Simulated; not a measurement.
Functionals compared on a constructed model of the (111) surface of fcc Cu, a pseudomorphic layer of Co in the host's stacking (bottom of the slab: a bare face, its two planes held), in the program (plane waves, PAW). The structure was relaxed with PBE; the other rows are single points on it. Cutoff 420 eV.

Set-up: 7 atoms, 12.7 Å thick at the start with caps and adatoms (thin: gaps and levels are the slab's own); mesh 17x17x1; 0.1 eV smearing; dipole correction on; 2 atoms held, the rest relaxed; start symmetry kept, larger cells not searched; spin-polarised, ending with about 1.7 μB a cell; orders that need a larger cell were not tried, no spin-orbit, no U. In PBE it is, or lies within 0.01 eV a 1x1 cell of, the lowest of the 2 structures of its composition computed so far; subsurface sites and larger cells were not tried. These notes are the PBE run's.

```tsv
functional	work function of the top face (eV)	magnetic moment of the cell (μB)	rough cost of the single point
PBE	5.17	1.73	–
RPBE	?	1.73	around 110 core-seconds (rough)
```

Fill in the missing entries.


- RPBE, work function of the top face (eV): 5.03

The program is a quantum-chemistry and plane-wave code.
